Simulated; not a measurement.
A run: SrHfO3 with a change (tensor shear ε_yz = −0.48 %); PBEsol, spin-orbit coupling left out.

Input:

Input:
```yaml
crystal:
  lattice:
    - [4.1058045814, 0, 0]
    - [0, 4.1058045814, -0.019707862]
    - [0, -0.019707862, 4.1058045814]
  atoms:
    - { symbol: Sr, position: [0.5, 0.5, 0.5] }
    - { symbol: Hf, position: [0, 0, 0] }
    - { symbol: O, position: [0, 0.5, 0] }
    - { symbol: O, position: [0.5, 0, 0] }
    - { symbol: O, position: [0, 0, 0.5] }
basis: { ecutwfc: 420, ecutrho_ratio: 4, xc_grid: 2, fft_grid_basis: typed }
kpoints: { mp_grid: { grid: [8, 8, 8] } }
hamiltonian:
  xc: pbesol
  dispersion: none
  pseudopotentials: { kind: paw }
scf: { occupations: { method: fermi_dirac, width: 0.05 }, convergence: { dr2_threshold: 0.0000000005 } }
relax: { f_tol: 0.005, max_steps: 50 }
output: { forces: true, stress: true }
checkpoint: { write: state.ck, write_every: 1000 }
```

Output (explanatory and most iteration lines left out):

```
Relaxation: its limit of steps is 50 (relax.max_steps)
Pseudopotential: Sr, paw, valence charge 10
Pseudopotential: Hf, paw, valence charge 26
Pseudopotential: O, paw, valence charge 6
Crystal: 5 atoms, lattice volume = 69.213 Å³
Basis set: ecut = 420 eV, 1357 PW (Γ), exchange–correlation on 60×60×60 points (8 copies of the dense FFT grid, shifted against one another)
Bands: 33, of which v1, the nominal top of the filled ones, is band 27 counted from 1 (26 counted from 0)
Symmetry: 8 space group operations
Space group: Cmmm (ITA 65), of the structure as read, at distance tolerance 4.1e-5 Å
k-points: 105 of 512
Functional: x = pbesol(κ = 0.804, μ = 0.12345679012345678), c = pbesol(β = 0.046)
SCF iter   1: F=—  HF=-20782.018628 eV  |F-HF|=—  |Δ(HF+E_count)|=         —  Δρ=1.61e-2  dr2=1.51e-1  ethr=1.77e-3  ⟨swp⟩=7.5  Hψ=15469  notcnv=0  defer=3
SCF iter   2: F=—  HF=-20781.980564 eV  |F-HF|=—  |Δ(HF+E_count)|=   3.81e-2  Δρ=2.82e-3  dr2=2.04e-3  ethr=2.81e-4  ⟨swp⟩=2.4  Hψ=6670  notcnv=0  defer=180
SCF 1 converged in 10 iterations: F = -20781.980432 eV  dr2 = 1.14e-10
relax step   1: F+E_penalty+E_count = -20781.98043207 eV  Δ(F+E_penalty+E_count) = +0.000e0 eV  max|allowed force component| = 7.031e-29 eV/Å  Δτ_max = 0.0000 Å  (10 SCF iters, accepted)
SCF converged after 10 iterations
Free energy (F): -20781.980432 eV
Internal energy: -20781.980432 eV  (E = F + TS)
E sigma→0 (E₀):  -20781.980432 eV
Fermi energy:    12.811129 eV
--- Forces (eV/Å), atoms counted from 1 ---
  atom   1  Sr    -0.00000000    -0.00000000     0.00000000
  atom   2  Hf     0.00000000     0.00000000     0.00000000
  atom   3  O     -0.00000000     0.00000000    -0.00000000
  atom   4  O     -0.00000000     0.00000000     0.00000000
  atom   5  O     -0.00000000     0.00000000     0.00000000
--- Stress (GPa, compression-positive) ---
       -0.000183       0.000000       0.000000
        0.000000      -0.001637       0.776058
        0.000000       0.776058      -0.001637
  P = ⅓ Tr σ = -0.0012 GPa (-0.012 kbar)
--- Relaxed structure (1 steps of the walk, 1 accepted, 0 SCFs on fresh bases) ---
  atoms:
    - { symbol: Sr, position: [0.5, 0.5, 0.5] }
    - { symbol: Hf, position: [0.0, 0.0, 0.0] }
    - { symbol: O, position: [0.0, 0.5000000000000001, -4.336808689942018e-19] }
    - { symbol: O, position: [0.5, 0.0, 0.0] }
    - { symbol: O, position: [0.0, -4.336808689942018e-19, 0.5000000000000001] }
```

With Hf present, leaving out spin-orbit coupling can change the band edges. The cells carry an imposed strain or load. No phonon test of stability was made. The cell was made from SrHfO₃ in the cubic perovskite structure (space group Pm-3m, No. 221) by this change: tensor shear ε_yz = −0.48 %. Many cubic perovskites are stable only at high temperature; tilts and polar distortions were not tested.
